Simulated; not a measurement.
## Hf (P6_3/mmc): resistivity and electron-phonon coupling

Here is the system:

```xyz
2
Lattice="3.1602 0.0000 0.0000 -1.5801 2.7368 0.0000 0.0000 0.0000 4.9982" Properties=species:S:1:pos:R:3 pbc="T T T"
Hf     0.0000     1.8245     1.2495
Hf     1.5801     0.9123     3.7486
```

All values below come from PBEsol, DFPT electron-phonon coupling, linearised Boltzmann equation (plane waves, PAW, scalar-relativistic). How the cell was made: relaxed with this functional, without spin-orbit coupling.

```
Quantity                                                                                                                               Value
--------------------------------------------------------------------------------------------------  ----------------------------------------
resistivity at 300 K                                                                                            31 (x), 31 (y), 29 (z) μΩ·cm
resistivity at 77 K                                                                                          6.0 (x), 6.0 (y), 5.5 (z) μΩ·cm
electron mean free path at 300 K (weighted by the current that each state carries)                              5.2 (x), 5.2 (y), 4.6 (z) nm
resistivity times mean free path for one path shared by all states (from the Fermi surface's area)  14.9 (x), 14.9 (y), 11.7 (z) ×10⁻¹⁶ Ω·m²
electron-phonon coupling λ                                                                                                              0.41
transport coupling λ_tr                                                                                         0.45 (x), 0.45 (y), 0.45 (z)
logarithmic mean phonon energy                                                                                                      10.9 meV
density of states at the Fermi level                                                                              0.67 states/(eV·spin·cell)
Drude plasma energy                                                                                             4.2 (x), 4.2 (y), 4.3 (z) eV
```

A metal at this level (no band gap). Only scattering by harmonic phonons is included (no impurities, grain boundaries, electron-electron scattering or thermal expansion). Spin-orbit coupling is left out, which matters with elements this heavy. The self-energy correction of the phonons between q points moved λ by 4 %. Halving the electron mesh (24x24x12) moves the resistivity by up to 4 % at 300 K, the mean free path by up to 5 %, the coupling by up to 4 %. Smearing 0.20 eV; phonons on a 5x5x3 q mesh, which this run doesn't test and which matters most at low temperature.
